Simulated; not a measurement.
A self-consistent single point of TePd3 (I4/mmm, 4 atoms in the cell) with the unnamed code.

Method of the run: PBEsol, PAW files made with PBE (plane waves; the unnamed code).

```xyz
4
Lattice="-2.2055 2.2055 3.2635 2.2055 -2.2055 3.2635 2.2055 2.2055 -3.2635" Properties=species:S:1:pos:R:3 pbc="T T T"
Te     0.0000     0.0000     0.0000
Pd     0.0000     2.2055     1.6317
Pd     2.2055     0.0000     1.6317
Pd     0.0000     0.0000     3.2635
```

Reference input (self-consistent single point, DFT, LDA (PW92), plane waves, PAW files made with PBE): basis.ecutwfc = 420 eV; kpoints.mp_grid.grid = 9 9 9; hamiltonian.xc = lda; hamiltonian.pseudopotentials = {kind: paw} (the program's default PAW files); scf.occupations.method = gaussian; scf.occupations.width = 0.2 eV. This run's input differs from it in these lines:

Unnamed-code input:
```diff
@@ -15,3 +15,3 @@
 hamiltonian:
-  xc: lda
+  xc: pbesol
   pseudopotentials: { paw: { folder: ./paw }, kind: paw }
```

Log, with long lists cut:

```
SCF iter   1: F=—  HF=-27626.455014 eV  |F-HF|=—  |Δ(HF+E_count)|=         —  Δρ=1.49e-1  dr2=1.69e1  ethr=3.10e-3  ⟨swp⟩=7.7  Hψ=14088  notcnv=0
all-band conjugate gradients solve this SCF's bands
preconditioner: auto → Kerker (q_TF=auto, 2.773 Å⁻¹)
SCF iter   2: F=—  HF=-27623.534099 eV  |F-HF|=—  |Δ(HF+E_count)|=    2.92e0  Δρ=6.65e-2  dr2=3.69e0  ethr=3.10e-3  ⟨swp⟩=2.7  Hψ=6373  notcnv=0  defer=108
   [... lines left out ...]
SCF iter   5: F=—  HF=-27622.685749 eV  |F-HF|=—  |Δ(HF+E_count)|=   5.32e-4  Δρ=4.78e-4  dr2=2.49e-4  ethr=5.34e-6  ⟨swp⟩=2.0  Hψ=4668  notcnv=0  defer=110
SCF iter   6: F=—  HF=-27622.685671 eV  |F-HF|=—  |Δ(HF+E_count)|=   7.84e-5  Δρ=1.63e-4  dr2=1.99e-5  ethr=3.55e-7  ⟨swp⟩=2.0  Hψ=4629  notcnv=0  defer=110
SCF iter   7: F=—  HF=-27622.685668 eV  |F-HF|=—  |Δ(HF+E_count)|=   2.81e-6  Δρ=3.32e-5  dr2=7.58e-7  ethr=2.84e-8  ⟨swp⟩=2.1  Hψ=4261  notcnv=0  defer=110
SCF iter   8: F=-27622.685668 eV  HF=-27622.685668 eV  |F-HF|=2.14e-8  |Δ(HF+E_count)|=   7.37e-8  Δρ=9.53e-6  dr2=3.82e-8  ethr=1.43e-10  ⟨swp⟩=11.5  Hψ=15410  notcnv=0
SCF 1 converged in 8 iterations: F = -27622.685668 eV  dr2 = 3.82e-8
Free energy (F): -27622.685668 eV
Internal energy: -27622.654793 eV  (E = F + TS)
E sigma→0 (E₀):  -27622.670230 eV
Entropy (-TS):   -0.030875 eV (-7.719 meV/atom)
Fermi energy:    19.717179 eV
--- Forces (eV/Å), atoms counted from 1 ---
  atom   1  Te     0.00000000     0.00000000     0.00000000
   [... zero for the other atoms too ...]
--- Stress (GPa, compression-positive) ---
        5.086956       0.000000      -0.000000
        0.000000       5.086956      -0.000000
        0.000000       0.000000       4.696213
  P = ⅓ Tr σ = 4.9567 GPa (49.567 kbar)
  The stress holds the Pulay correction. Without it, at fixed plane waves, as pw.x and ABINIT print it: P = 4.9045 GPa
```

The run converged in 8 iterations. Against the reference run the pressure goes from 0.46 to 4.96 GPa.

The starting cell comes from a database of computed structures (which also holds hypothetical and non-ambient phases and stackings), without a prior relaxation at this level. Its lattice was rescaled by a random factor within 2.5 % of one. Spin polarisation is off. With a pressure of about 5 GPa the cell is away from its equilibrium volume at this level. The unnamed code's pressure includes its estimate of the finite-basis (Pulay) stress.
